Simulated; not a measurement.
Base system: SrHg in the CsCl type structure (space group Pm-3m, No. 221; a = 3.919 Å). Axes: x, y, z lie along the cube axes.

Level of theory: PBEsol (PAW, without spin-orbit coupling).

One thing is altered: the cell is scaled by 1.0116 in all directions, atoms relaxed at fixed cell.

Task: Predict the stress tensor and what it implies for the stiffness.

Result: Stress of the strained cell less that of the base (GPa, compression positive):
```
   -1.0     0.0     0.0
    0.0    -1.0     0.0
    0.0     0.0    -1.0
```

Then B = −ΔP/(ΔV/V₀) with ΔV/V₀ = 0.0352 gives secant stiffness values (nonlinear terms included at this strain): B ≈ 30 GPa.

No phonon test of stability was made.
